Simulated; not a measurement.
Base system: CsPbBr₃ in the cubic perovskite structure (space group Pm-3m, No. 221; a = 6.003 Å). Axes: x, y, z lie along the cube axes.

The values are results of DFT with PBE, PAW potentials and a 420 eV plane-wave cutoff, scalar-relativistic without spin-orbit coupling, not measurements.

Perturbation: the cell is scaled by 0.9700 in all directions; the atoms relax in the strained cell.

### Question
Predict the stress tensor and what it implies for the stiffness.

### Answer
Stress of the strained cell less that of the base (GPa, compression positive):
```
   2.10    0.00    0.00
   0.00    2.10    0.00
   0.00    0.00    2.10
```

Then B = −ΔP/(ΔV/V₀) with ΔV/V₀ = -0.0873 gives secant stiffness values (nonlinear terms included at this strain): B ≈ 24 GPa.

As a check, the harmonic strain energy −½ V₀ Δσ:ε is 26 meV/atom; the computed energy rise is 23 meV/atom.

No phonon test of stability was made. Many cubic perovskites are stable only at high temperature; tilts and polar distortions were not tested. This is not the structure that CsPbBr3 has at room temperature and ambient pressure.
